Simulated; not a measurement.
# Effect of uniaxial strain ε_yy = +0.31 % on BP

Start from BP in the zinc blende structure (space group F-43m, No. 216; a = 4.537 Å). Axes: x, y, z lie along the cube axes.

The change: uniaxial strain ε_yy = +0.31 %, all other strain components held at zero, atoms relaxed at fixed cell.

Computed with an electronic-structure code, r2SCAN, PAW, cutoff 500 eV, scalar-relativistic without spin-orbit coupling. Settings: 12×12×12 k-points, 0.05 eV Fermi–Dirac smearing.

| quantity | base | changed | shift |
|---|---|---|---|
| volume per atom | 11.67 Å³ | 11.71 Å³ | +0.04 Å³ |
| space group | F-43m (No. 216) | I-4m2 (No. 119) | – |
| shortest interatomic distance | 1.964 Å | 1.966 Å | +0.002 Å |
| energy relative to the base (free energy F) | 0 meV/atom | +0.1 meV/atom | +0.1 meV/atom |
| pressure (mean of the normal stresses, compression positive) | -0.01 GPa | -0.53 GPa | -0.52 GPa |
| band gap | 1.41 eV | 1.39 eV | -0.02 eV |
| gap character | – | indirect, Γ → k = (0, 0.417, 0.417) in the run's primitive reciprocal basis | – |
| smallest direct gap | 3.60 eV | 3.58 eV | -0.02 eV |
| electron mass | 1.3 mₑ along k, 0.22 mₑ across (off the special points) | 1.3 mₑ along k, 0.22 mₑ across (off the special points) | – |
| valence-band top at Γ (three highest levels, from the VBM) | 0.00, 0.00, 0.00 eV | 0.00, 0.00, -0.03 eV | – |
| valley order (the lowest conduction-band minima on the path, energy above the VBM, named in the base's zone) | a point along ⟨100⟩, about 1.2 Å⁻¹ from Γ 1.41 eV | a point along [001], about 1.1 Å⁻¹ from Γ 1.40 eV; a point along [010], about 1.1 Å⁻¹ from Γ 1.45 eV | – |
| stress (xx, yy, zz, yz, xz, xy; compression positive) | – | (-0.23, -1.12, -0.23, 0.00, 0.00, 0.00) GPa | – |

Final structure:

```
CELL_PARAMETERS angstrom
      0.00000     2.27533     2.26829
      2.26829     0.00000     2.26829
      2.26829     2.27533     0.00000
ATOMIC_POSITIONS crystal
  P  0.25000 0.25000 0.25000
  B  0.00000 0.00000 0.00000
```

Cost of the whole job for the changed cell (relaxation, final SCF and bands): around 19 core-seconds (rough).

Masses are band curvatures over ±0.01 Å⁻¹ around the edge. Along k means along the line from Γ to the band edge. Valley positions and energies are read at sampled path points, which lie twice as far apart in the changed cell: the apparent move from 1.2 to 1.1 Å⁻¹ comes from this sampling, and the changed cell's valley energies are slightly too high. Whether these cells are dynamically stable was not tested. k-point labels follow each cell's own Brillouin zone.
